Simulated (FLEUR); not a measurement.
**The density cutoff Gmax converged on TiB₂ along two ladders (P6mm, 3 atoms in the cell)**

```
TiB2
1.0
    1.50743    -2.61094     0.00000
    1.50743     2.61094     0.00000
    0.00000     0.00000     3.21385
Ti B
1 2
Direct
  0.00000   0.00000   0.01556
  0.33333   0.66667   0.50000
  0.66667   0.33333   0.50000
```

Base method: FLEUR with PBE, all-electron FLAPW (FLEUR), scalar-relativistic valence.

Base settings: Kmax = 4 1/bohr; GmaxXC = 16 1/bohr; xcFunctional = pbe; jspins = 1; l_soc = F; mode = hist; fermiSmearingEnergy = 0.00367493 Htr; mesh (inpgen div1-3) = 5 5 4; inpgen gamma flag = true; Gmax = 16 1/bohr.

**The setting Gmax**

Moved along: GmaxXC.

The mesh stays at the base's, so the ladder's end is converged at best in this setting alone.

Only quantities that move along the ladder and can be compared are tabulated.

```csv
Gmax,free energy less the last step's (meV/atom)
8.8 1/bohr,2.85
10 1/bohr,-0.63
12 1/bohr,0.17
14 1/bohr,-0.02
16 1/bohr,0.01
18 1/bohr,0.00
20 1/bohr,0.00
```

Coarsest Gmax that holds the free energy within 1 meV/atom of the last step, with all finer ones: 10 1/bohr; the step before is off by 2.8 meV/atom.

**The same cutoff Gmax at other steps**

Moved along: GmaxXC.

The mesh stays at the base's, so the ladder's end is converged at best in this setting alone.

Only quantities that move along the ladder and can be compared are tabulated.

| Gmax | free energy less the last step's (meV/atom) |
|---|---|
| 8 1/bohr | 2.43 |
| 8.9 1/bohr | 2.70 |
| 9.8 1/bohr | 0.10 |
| 11.3 1/bohr | -0.08 |
| 12.6 1/bohr | 0.18 |
| 13.9 1/bohr | -0.03 |
| 16 1/bohr | 0.00 |

Coarsest Gmax that holds the free energy within 0.5 meV/atom of the last step, with all finer ones of this ladder: 9.8 1/bohr; the step before is off by 2.7 meV/atom. The error doesn't fall smoothly: on the first ladder, 10 1/bohr is still off by 0.63 meV/atom.

Two neighbours can agree and both be off: 8 1/bohr and 8.9 1/bohr differ by 0.27 meV/atom in the free energy, yet lie 2.43 and 2.70 meV/atom from the last step.

On the base run: the starting cell has typed, rounded lattice constants, without a prior relaxation at this level. Its lattice was rescaled by up to half a per cent. One atom was moved a little off its site on purpose. Spin polarisation is off. Values depend on the basis (sphere radii, cutoffs, local orbitals), which need not be converged.
